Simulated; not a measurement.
# Point defect Ga vacancy + 2 H in wurtzite GaN

The numbers are results of PBE, PAW (plane waves to 420 eV), not measurements. A 3×2×2 supercell of 96 sites was used; the energies come from a 2×2×2 shifted sampling of its zone. Sites at the start: the Ga site; 2 H on the vacancy's neighbours. Energies of charged states are corrected for periodic images (point charge plus alignment at distant sites). Dielectric constants: PBE linear response of the host. Host gap at this level: 1.71 eV. Finite-size and sampling errors can reach tenths of an eV here. PBE underestimates the host's gap, which shifts levels and can delocalise carriers. Spin–orbit coupling is left out. Each state is the lowest found from its start.

Formation energies E_f are given with the Fermi level at the valence-band maximum. Chemical conditions: Ga-rich (Δμ(Ga) = 0.00 eV, Δμ(H) = -0.041 eV, bounded by NH3 molecule; only phases computed here count, gases as isolated molecules at 0 K); N-rich (Δμ(Ga) = -0.88 eV, Δμ(H) = -0.34 eV, bounded by NH3 molecule; only phases computed here count, gases as isolated molecules at 0 K). Reference phases: Ga: alpha gallium, H: H2 molecule in a box.

```tsv
charge	moment (μB)	largest move off a lattice site (Å)	image correction with alignment (eV)	E_f, Ga-rich (eV)	E_f, N-rich (eV)
+1*	not spin-polarised	0.15	–	–	–
0	1.0	0.13	0.00	2.45	2.16
−1	not spin-polarised	0.11	0.37	3.06	2.76
```

* At this level the carrier isn't localised at the defect: at charge +1 holes occupy the valence band. Such a state is shallow or no state of the defect, and this cell gives it no level.

Transition levels above the valence-band maximum: ε(0/−1) = 0.60 eV. On the lower envelope of the bound states, inside the gap: (0/−1) at 0.60 eV.

Flagged in the runs: a host whose relaxation on this sampling wasn't shown to rest.
